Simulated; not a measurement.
The reference is NbAs (space group I4_1md, No. 109; a = 3.474 Å, c = 11.749 Å; relaxed with 0.1 eV smearing).

(Cell as relaxed with PBE.)

Levels (PAW): PBE (420 eV, without spin-orbit coupling); r2SCAN (500 eV, no spin-orbit coupling).

Each level relaxes its own structure.

```json
[
 {"base": "volume per atom", "PBE": "17.72 Å³", "r2SCAN": "17.59 Å³"},
 {"base": "lattice parameter a", "PBE": "6.565 bohr", "r2SCAN": "6.535 bohr"},
 {"base": "band gap", "PBE": "zero", "r2SCAN": "zero"}
]
```

Perturbation: the cell is scaled by 0.9765 in all directions; the atoms relax in the strained cell.

| quantity | PBE | r2SCAN |
|---|---|---|
| pressure (mean of the normal stresses, compression positive) | 13.6 GPa | (withheld) |
| energy relative to the base (free energy F) | +49 meV/atom | (withheld) |
| band gap | zero | (withheld) |

Task: Given the PBE results, estimate those of r2SCAN.

Result: 
- pressure (mean of the normal stresses, compression positive), r2SCAN: 14.4 GPa
- energy relative to the base (free energy F), r2SCAN: +51 meV/atom
- band gap, r2SCAN: zero

PBE's pressure lies 0.74 GPa below r2SCAN's; PBE's energy relative to the base lies 2.3 meV/atom below r2SCAN's; the two agree on the band gap. Neither level is exact; r2SCAN is the comparison here, not a measurement.

Whether these cells are dynamically stable was not tested. The final runs are not spin-polarised. The zero gap is expected, as NbAs is a (Weyl) semimetal.
